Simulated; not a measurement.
Take HfS$_{2}$ in the CdI2 type structure (space group P-3m1, No. 164; a = 3.606 Å, c = 5.768 Å; layered, stacked along the Cartesian z axis) as the base. Axes: x lies along a and z along c of the hexagonal cell.

Structures relaxed with PBE-D3(BJ), PAW, 420 eV (no spin-orbit coupling).

Base:

Simulated powder pattern, Mo Kα, λ = 0.71073 Å (kinematic, ideal powder, no thermal factors, no anomalous dispersion; the 10 strongest lines at most, above 2 %, up to 2θ = 40°):

```
2θ (°)  I/Imax (%)    hkl
------  ----------  -----
7.06            82  (001)
13.07           40  (100)
14.87          100  (011)
19.31           64  (102)
22.74           27  (110)
23.84           26  (111)
25.07           24  (103)
27.28           20  (201)
30.00           18  (022)
37.97           17  (212)
```

The change: the cell is compressed by 1.00 % along x with no lateral relaxation, atoms relaxed at fixed cell.

After the change:

Simulated powder pattern, Mo Kα, λ = 0.71073 Å (kinematic, ideal powder, no thermal factors, no anomalous dispersion; the 10 strongest lines at most, above 2 %, up to 2θ = 40°):

```csv
2θ (°),I/Imax (%),hkl
7.06,100,(001)
13.07,16,(010)
13.17,33,(100)
14.87,41,(011)
14.96,81,(1 0 -1)
19.31,27,(0 1 -2)
19.38,52,(102)
22.79,22,(110)
23.89,21,(111)
25.13,20,(103)
```

The indices refer to the base's conventional cell; one index is shown for lines that coincide. The space group is now C2/m (No. 12).

The cells carry an imposed strain or load. Whether these cells are dynamically stable was not tested.
